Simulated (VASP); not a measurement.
# GaP: energy against strain

GaP (zinc blende, F-43m, 20.180 Å³/atom and stress up to 0.24 GPa in the relaxed cell, cube axes along x, y and z) under an equal strain ε along x and y, with z held. r2SCAN in VASP (plane waves, PAW), 480 eV, 10×10×10 Γ-centred mesh, Gaussian smearing 0.05 eV; ions are relaxed, or left where forces stay under 0.02 eV/Å, within the symmetry of each cell.

Here s stands for strain and y for E less E0.

```
strain (%)  E less E0 (meV/atom)
----------  --------------------
-3.00                          ?
-1.50                       6.98
-1.00                       3.28
-0.50                       0.97
0.00                        0.00
0.50                        0.33
1.00                        1.92
1.50                        4.71
```

### Question
Fit y against s with a parabola, and predict the withheld value at s = -3.00.

### Answer
Least squares gives y = 0.001 - 0.7264·s + 2.5976·s². Residuals (row less fit): 0.045, -0.045, -0.044, -0.001, 0.043, 0.048, -0.046; standard error 0.055 (degrees of freedom: 4). Twice the quadratic coefficient over the volume, 2 × 2.5976 meV × 10⁴ × 0.1602 / 20.180 Å³, is the elastic constants 2(C11 + C12) = 412 ± 4 GPa (± standard error of the fit, which holds the terms cut off). At the withheld row, y = 0.001 - 0.7264 × (-3.0) + 2.5976 × (-3.0)² = 25.559 meV/atom. The calculation gives 26.85 meV/atom, 1.291 meV/atom above the prediction (4.8 % of the range of y in the table). The row lies outside the fitted rows, so this is an extrapolation. From the scatter of the fitted rows alone, a prediction at this place has a standard error of 0.211 meV/atom, so the miss is 6.1 times that.

A polynomial of degree 3 through the 12 other runs of the series gives 26.88 there, so most of the miss is curvature that the fit leaves out. Rows are the converged runs of the series near zero and its far end; series whose fitted rows scatter by over a few per cent of the range, as at a crossing or softening among them, aren't shown in this form, nor equations of state whose B0' disagrees with the runs' pressures. Most that stay on the fit to the last digits aren't either.
